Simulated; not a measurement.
A periodic cell of Sc (hcp) whose third vector is tilted, so that it holds one planar fault; atoms relaxed along the normal.

```
Sc
1.0
    3.31790     0.00000     0.00000
    1.65895     5.92884     0.00000
   -0.55298    -2.42657    15.08028
Sc
12
Direct
  0.67275   0.93448   0.83991
  0.01525   0.29658   0.98122
  0.61673   0.77281   0.01878
  0.95923   0.13491   0.16009
  0.22818   0.60240   0.17631
  0.57060   0.96537   0.31975
  0.83914   0.43745   0.34716
  0.18174   0.79847   0.48583
  0.45024   0.27092   0.51417
  0.79284   0.63194   0.65284
  0.06137   0.10401   0.68025
  0.40379   0.46698   0.82369
```

k-points: Γ-centred 13×7×3 mesh; occupations: Fermi-Dirac, 0.10 eV; spin polarisation not allowed. No spin-orbit coupling.

Task: By how much is the crystal slipped, and what fault energy does the program with PBE give against the unslipped cell?

Result: On the pyramidal I {10-11} plane the upper crystal moved by 4/12 of 1/3<11-20>, a shift of (1.11, 0.00) Å; the fault energy is 372 mJ/m² at the held height of the stack.
